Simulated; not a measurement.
Start of a relaxation of C/BN (001) superlattice on C, mixed-cation interfaces in a 1x2 pattern:

```
CELL_PARAMETERS angstrom
      2.52547     0.00000     0.00000
      0.00000     5.05093     0.00000
      0.00000     0.00000    21.73543
ATOMIC_POSITIONS crystal
  B  0.00000 0.00000 0.00000
  C  0.00000 0.50000 0.00000
  C  0.50000 0.00000 0.04108
  C  0.50000 0.50000 0.04108
  C  0.50000 0.25000 0.08216
  C  0.50000 0.75000 0.08216
  C  0.00000 0.25000 0.12324
  C  0.00000 0.75000 0.12324
  C  0.00000 0.00000 0.16432
  C  0.00000 0.50000 0.16432
  C  0.50000 0.00000 0.20540
  C  0.50000 0.50000 0.20540
  C  0.50000 0.25000 0.24648
  C  0.50000 0.75000 0.24648
  C  0.00000 0.25000 0.28756
  C  0.00000 0.75000 0.28756
  C  0.00000 0.00000 0.32864
  C  0.00000 0.50000 0.32864
  C  0.50000 0.00000 0.36972
  C  0.50000 0.50000 0.36972
  C  0.50000 0.25000 0.41080
  C  0.50000 0.75000 0.41080
  C  0.00000 0.25000 0.45188
  C  0.00000 0.75000 0.45188
  B  0.00000 0.00000 0.49296
  C  0.00000 0.50000 0.49296
  N  0.50000 0.00000 0.53521
  N  0.50000 0.50000 0.53521
  B  0.50000 0.25000 0.57746
  B  0.50000 0.75000 0.57746
  N  0.00000 0.25000 0.61972
  N  0.00000 0.75000 0.61972
  B  0.00000 0.00000 0.66197
  B  0.00000 0.50000 0.66197
  N  0.50000 0.00000 0.70423
  N  0.50000 0.50000 0.70423
  B  0.50000 0.25000 0.74648
  B  0.50000 0.75000 0.74648
  N  0.00000 0.25000 0.78873
  N  0.00000 0.75000 0.78873
  B  0.00000 0.00000 0.83099
  B  0.00000 0.50000 0.83099
  N  0.50000 0.00000 0.87324
  N  0.50000 0.50000 0.87324
  B  0.50000 0.25000 0.91549
  B  0.50000 0.75000 0.91549
  N  0.00000 0.25000 0.95775
  N  0.00000 0.75000 0.95775
```

Computed with PBE (plane waves to 420 eV, PAW). Spin–orbit coupling is left out. Its k-point mesh 9×5×1, Fermi–Dirac width 0.01 eV.

Held fixed: cell quantities a, b, angles; free forces relaxed under 0.025 eV/Å.

### Question
What does it relax into, and how much energy is released?

### Answer
The energy falls by 0.302 eV, and the end has space group Pmm2, which the start had and the run cannot lower.

```
CELL_PARAMETERS angstrom
      2.52547     0.00000     0.00000
      0.00000     5.05093     0.00000
      0.00000     0.00000    21.68037
ATOMIC_POSITIONS crystal
  B  0.00000 0.00000 0.00011
  C  0.00000 0.50000 0.99811
  C  0.50000 0.00000 0.04148
  C  0.50000 0.50000 0.03956
  C  0.50000 0.24937 0.08168
  C  0.50000 0.75063 0.08168
  C  0.00000 0.25240 0.12292
  C  0.00000 0.74760 0.12292
  C  0.00000 0.00000 0.16374
  C  0.00000 0.50000 0.16441
  C  0.50000 0.00000 0.20502
  C  0.50000 0.50000 0.20552
  C  0.50000 0.24934 0.24646
  C  0.50000 0.75066 0.24646
  C  0.00000 0.24938 0.28764
  C  0.00000 0.75062 0.28764
  C  0.00000 0.00000 0.32923
  C  0.00000 0.50000 0.32843
  C  0.50000 0.00000 0.37063
  C  0.50000 0.50000 0.36939
  C  0.50000 0.25320 0.41119
  C  0.50000 0.74680 0.41119
  C  0.00000 0.25367 0.45246
  C  0.00000 0.74633 0.45246
  B  0.00000 0.00000 0.49547
  C  0.00000 0.50000 0.49172
  N  0.50000 0.00000 0.53838
  N  0.50000 0.50000 0.53475
  B  0.50000 0.24641 0.57827
  B  0.50000 0.75359 0.57827
  N  0.00000 0.25255 0.62035
  N  0.00000 0.74745 0.62035
  B  0.00000 0.00000 0.66210
  B  0.00000 0.50000 0.66266
  N  0.50000 0.00000 0.70419
  N  0.50000 0.50000 0.70477
  B  0.50000 0.24932 0.74651
  B  0.50000 0.75068 0.74651
  N  0.00000 0.24893 0.78861
  N  0.00000 0.75107 0.78861
  B  0.00000 0.00000 0.83113
  B  0.00000 0.50000 0.83014
  N  0.50000 0.00000 0.87373
  N  0.50000 0.50000 0.87175
  B  0.50000 0.25429 0.91478
  B  0.50000 0.74571 0.91478
  N  0.00000 0.25811 0.95642
  N  0.00000 0.74189 0.95642
```
